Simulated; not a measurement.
Start from Be2C (space group Fm-3m, No. 225; a = 4.328 Å). Axes: x, y, z lie along the cube axes.

Calculations: PBE (plane waves to 420 eV, PAW, no spin-orbit coupling).

Strains are applied to the cell and any free atomic positions relax.

One change was made to it. Results:

```csv
quantity,base,after
energy relative to the base (free energy F),0 meV/atom,+6.9 meV/atom
"valence-band top at Γ (three highest levels, from the VBM)","0.00, 0.00, 0.00 eV","0.00, -0.08, -0.14 eV"
smallest direct gap,4.14 eV,3.66 eV
"pressure (mean of the normal stresses, compression positive)",-0.1 kbar,4.3 kbar
```

Task: Which of these changes matches the shifts?
(A) tensor shear ε_xy = +2.00 %
(B) tensor shear ε_xy = +1.14 %
(C) tensor shear ε_xy = +0.29 %
(D) tensor shear ε_xy = +1.71 %

Result: A, tensor shear ε_xy = +2.00 %. For comparison, the energy relative to the base in the other runs: tensor shear ε_xy = +1.14 % gives +2.2 meV/atom; tensor shear ε_xy = +1.71 % gives +5.0 meV/atom; tensor shear ε_xy = +0.29 % gives +0.1 meV/atom.

No phonon test of stability was made.

The program is an electronic-structure code.
